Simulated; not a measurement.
The reference is Mo₂N in the anti-anatase structure (space group I4_1/amd, No. 141; a = 4.255 Å, c = 7.926 Å).

All numbers come from r2SCAN, no spin-orbit coupling, earlier PAW set.

Before the change:

* **Density**: 9.53 g/cm³

Now apply this change: a hydrostatic pressure of 100 GPa.

Question: What happens to the density?

Answer: The density increases by 2.16 g/cm³ to 11.69 g/cm³.

Load acts through the strain it causes; cell and atoms are relaxed under it. Stability against distortions was not tested. No other phases were tried under pressure. The final runs are not spin-polarised.
